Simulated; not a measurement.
A bare RuAl wire along [100], square section, 8 atoms a period, relaxed period 2.627 Å, atoms relaxed at each strain.

```
strain  energy (meV a period)  axial force (nN)
------  ---------------------  ----------------
-0.015                  +22.0             -1.86
+0.015                  +17.2             +1.35
```

These are PBE (plane waves to 420 eV, PAW) values and carry that method's errors. Mesh 1×1×20. No spin polarisation, so a magnetic state wasn't tested. Periodic along z alone, with about 11 Å of vacuum beside it. An idealised model, cut from the bulk lattice. It keeps the symmetry and period of its start, so it need not be a minimum against all distortions. Buckling under compression is shut out by symmetry and the short period. Energies are free energies at a Fermi–Dirac width of 0.05 eV, from the unstrained cell.

Largest distance between nuclei across the axis 6.6 Å.

Q: Work out the axial stiffness dF/dε in two ways, and what it means for a modulus.

A: From the forces: (+1.35 − (-1.86))/0.030 = 107 nN. From the energies: (E₊ + E₋)/(ε² c) = 0.0392 eV/(0.015² × 2.627 Å) = 66.3 eV/Å = 106 nN. The two agree to within 1 %. A modulus needs an area, which is a convention at this size: a disc as wide as the nuclei (6.6 Å) gives 313 GPa, one 2.5 Å wider 165 GPa.
